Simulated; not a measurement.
## KBr: response to strain

Consider KBr in the rock salt structure (space group Fm-3m, No. 225; a = 6.549 Å). Axes: x, y, z lie along the cube axes.

Strains are applied to the cell and any free atomic positions relax.

Method: plane-wave PAW DFT at the PBEsol level (unnamed code 420 eV), no spin-orbit coupling.

Notes on the quantities. energy relative to the base: free energy F.

```json
[
 {"case": "base", "energy relative to the base": "0 meV/atom", "band gap": "4.34 eV", "electron mass": "0.37 mₑ (at Γ)"},
 {"case": "uniaxial strain ε_zz = −2.50 %", "energy relative to the base": "+2.9 meV/atom", "band gap": "4.39 eV", "electron mass": "0.38 mₑ along z, 0.36 mₑ across (at Γ)"},
 {"case": "uniaxial strain ε_zz = −2.00 %", "energy relative to the base": "+1.8 meV/atom", "band gap": "4.38 eV", "electron mass": "–"},
 {"case": "uniaxial strain ε_zz = −1.00 %", "energy relative to the base": "+0.4 meV/atom", "band gap": "4.36 eV", "electron mass": "0.37 mₑ (at Γ)"},
 {"case": "uniaxial strain ε_zz = −0.50 %", "energy relative to the base": "+0.1 meV/atom", "band gap": "4.35 eV", "electron mass": "0.37 mₑ (at Γ)"},
 {"case": "uniaxial strain ε_zz = +0.50 %", "energy relative to the base": "+0.1 meV/atom", "band gap": "4.33 eV", "electron mass": "0.37 mₑ (at Γ)"},
 {"case": "uniaxial strain ε_zz = +1.00 %", "energy relative to the base": "+0.4 meV/atom", "band gap": "4.31 eV", "electron mass": "0.37 mₑ (at Γ)"},
 {"case": "uniaxial strain ε_zz = +1.50 %", "energy relative to the base": "+0.8 meV/atom", "band gap": "4.30 eV", "electron mass": "0.37 mₑ (at Γ)"},
 {"case": "uniaxial strain ε_zz = +2.00 %", "energy relative to the base": "+1.4 meV/atom", "band gap": "4.29 eV", "electron mass": "–"},
 {"case": "uniaxial strain ε_zz = +3.00 %", "energy relative to the base": "+3.1 meV/atom", "band gap": "4.26 eV", "electron mass": "0.36 mₑ along z, 0.38 mₑ across (at Γ)"}
]
```

Masses are band curvatures over ±0.01 Å⁻¹ around the edge. Whether these cells are dynamically stable was not tested.
